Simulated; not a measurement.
A computed series for PbSe: alloy series

Take PbSe in the rock salt structure (space group Fm-3m, No. 225; a = 6.218 Å) as the base.

The other end (x = 1) is PtSe in the rock salt structure (space group Fm-3m, No. 225; a hypothetical phase, not in the database extracts checked): 18.51 Å³/atom, gap zero; this end may not be an ambient phase.

Pt replaces a fraction x of Pb; each row is one arrangement (x, atoms in the cell, starting space group or random), fully relaxed.

Calculations: PBE, PAW, 420 eV (scalar-relativistic without spin-orbit coupling).

Notes on the quantities. mixing energy: to 0.01 eV only: unlike meshes or grids; against an end that may be hypothetical.

```
change                         mixing energy  volume per atom
-----------------------------  -------------  ---------------
base                                       –         30.05 Å³
x(Pt) = 0.25, 8 atoms, P4/mmm  +0.13 eV/atom         27.16 Å³
x(Pt) = 0.333, 6 atoms, Immm   +0.07 eV/atom         25.92 Å³
x(Pt) = 0.5, 8 atoms, C2/m     +0.12 eV/atom         23.17 Å³
```

Each cell is one ordered arrangement of few atoms, which overstates ordering effects compared with a random alloy. Spin-orbit coupling, missing from the scalar runs, can matter with Pb. No phonon test of stability was made. The final runs are not spin-polarised. PtPb3Se4, PtPb2Se3 and PtPbSe2 have a high density of states at the Fermi level and may be magnetic at this level.
